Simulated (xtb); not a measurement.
xtb 6.7.1, GFN2-xTB: W(S)(OMe)4 (C[O][W](=[S])([O]C)([O]C)[O]C), 22 atoms. The geometry is a generated start, not checked to be a minimum at this level.

```yaml
method: GFN2-xTB
"--acc": 1 (default)
"--etemp (K)": 300 (default)
detailed input (--input): "none: ANC optimiser, Lindh (1995) Hessian, microcycle=20, maxdispl=1.0, hlow=0.01 (default)"
basis_functions: 64
valence_electrons: 64
```

```xyz
22

W     -0.2640     0.0370     0.3651
S     -1.1157    -0.4699     2.3285
O      0.6650    -1.5446     0.0728
C      1.5751    -2.1321     0.9611
H      1.0365    -2.4703     1.8624
H      2.0693    -2.9931     0.4892
H      2.3397    -1.3894     1.2571
O     -1.3352    -0.5039    -1.0705
C     -1.7484    -1.7341    -1.5974
H     -2.6394    -2.0913    -1.0585
H     -1.9973    -1.6208    -2.6622
H     -0.9345    -2.4737    -1.4899
O     -0.9420     1.7207     0.1401
C     -1.4830     2.8486     0.7585
H     -0.6987     3.6056     0.9047
H     -2.2818     3.2812     0.1401
H     -1.8958     2.5584     1.7379
O      1.4639     0.8446     0.6197
C      1.9436     1.0802    -0.6722
H      1.1744     1.5929    -1.2978
H      2.8315     1.7279    -0.6289
H      2.2369     0.1262    -1.1597
```

Charge 0 and multiplicity 1 are set for this test and not shown to be the ground state.

The structure is relaxed from this start with --opt LEVEL for the levels crude, sloppy, loose, lax, normal, tight, vtight, extreme, once each. Up to the end of the extreme run atoms move by at most 1.4 Å along an axis.

### Question
Which level is enough to come within 20 meV of the tightest end point?

### Answer
loose: 32 cycles against 57, ending 6.0 meV above.

```json
[
 {"level": "crude", "cycles": "1", "energy above the extreme run (meV)": "140", "gradient norm (eV/Å)": "0.45"},
 {"level": "sloppy", "cycles": "4", "energy above the extreme run (meV)": "140", "gradient norm (eV/Å)": "0.21"},
 {"level": "loose", "cycles": "32", "energy above the extreme run (meV)": "6.0", "gradient norm (eV/Å)": "0.15"},
 {"level": "lax", "cycles": "36", "energy above the extreme run (meV)": "3.2", "gradient norm (eV/Å)": "0.10"},
 {"level": "normal", "cycles": "44", "energy above the extreme run (meV)": "0.26", "gradient norm (eV/Å)": "0.024"},
 {"level": "tight", "cycles": "47", "energy above the extreme run (meV)": "0.15", "gradient norm (eV/Å)": "0.040"},
 {"level": "vtight", "cycles": "56", "energy above the extreme run (meV)": "under 0.01", "gradient norm (eV/Å)": "0.0021"},
 {"level": "extreme", "cycles": "57", "energy above the extreme run (meV)": "—", "gradient norm (eV/Å)": "0.0019"}
]
```
